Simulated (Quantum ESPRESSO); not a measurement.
Quantum ESPRESSO 7.5, DFT, PBE, plane waves, SSSP 1.1.2 efficiency PBE: Ni(111) slab of 3 layers, 1x1, atoms displaced, unrelaxed, 3 atoms, spin-polarised from a ferromagnetic start (nspin = 2, starting_magnetization 0.1 on Ni). Basis and mesh were picked for this test and aren't claimed converged.

```yaml
cell: 2.49, 2.49, 20.07 Å; 90, 90, 60°
distance_to_the_nearest_atom: 2.46 to 2.49 Å
task: scf
k mesh: 6×6×1
ecutwfc: 45 Ry
ecutrho: 360 Ry
occupations: smearing
smearing: mv
degauss: 0.02 Ry
conv_thr: 3e-09 Ry
tprnfor: true
tstress: false
k-point pools (-nk): 8
diagonalization: david (default)
k-points computed (for each spin): 20
bands: 32
electrons: 54
G-vectors of the density: 84139
FFT grid: 30×30×240
```

One run each.

All on 8 ranks. Base settings, kept where nothing else is said: mixing_mode = plain (default), mixing_beta = 0.7 (default), mixing_ndim = 8 (default). The settings tried:
- mixing_mode = local-TF, mixing_beta = 0.1
- mixing_beta = 0.2
- mixing_mode = local-TF, mixing_beta = 0.4
- mixing_mode = TF, mixing_beta = 1
- mixing_mode = TF, mixing_beta = 0.1
- the base settings
- mixing_mode = TF
- mixing_beta = 0.4
- mixing_mode = TF, mixing_beta = 0.4
- mixing_mode = TF, mixing_beta = 0.2
- mixing_ndim = 2
- mixing_beta = 0.1
- mixing_mode = local-TF, mixing_beta = 0.2
- mixing_mode = local-TF
- mixing_beta = 1

Q: Name the extremes by SCF iterations: fewest, most, and any that don't converge.

A: Fewest SCF iterations, with those close behind: mixing_mode = local-TF, mixing_beta = 0.2 (31); mixing_mode = local-TF, mixing_beta = 0.1 (32). Most among those that reach the base run's result: mixing_mode = TF, mixing_beta = 1 (100). No convergence: mixing_beta = 0.2 (not converged after the 100 iterations allowed); mixing_mode = local-TF, mixing_beta = 0.4 (not converged after the 100 iterations allowed); mixing_ndim = 2 (not converged after the 100 iterations allowed).

```
setting                                    SCF iterations            end
-----------------------------------------  --------------  -------------
mixing_mode = local-TF, mixing_beta = 0.2              31      converged
mixing_mode = local-TF, mixing_beta = 0.1              32      converged
mixing_beta = 0.4                                      38      converged
mixing_mode = TF, mixing_beta = 0.4                    38      converged
mixing_beta = 0.1                                      40      converged
mixing_mode = TF                                       46      converged
mixing_beta = 1                                        50      converged
mixing_mode = TF, mixing_beta = 0.2                    50      converged
the base settings                                      53      converged
mixing_mode = TF, mixing_beta = 0.1                    71      converged
mixing_mode = local-TF                                 74      converged
mixing_mode = TF, mixing_beta = 1                     100      converged
mixing_beta = 0.2                                     100  not converged
mixing_mode = local-TF, mixing_beta = 0.4             100  not converged
mixing_ndim = 2                                       100  not converged
```

2 planned settings were not run, for want of time.
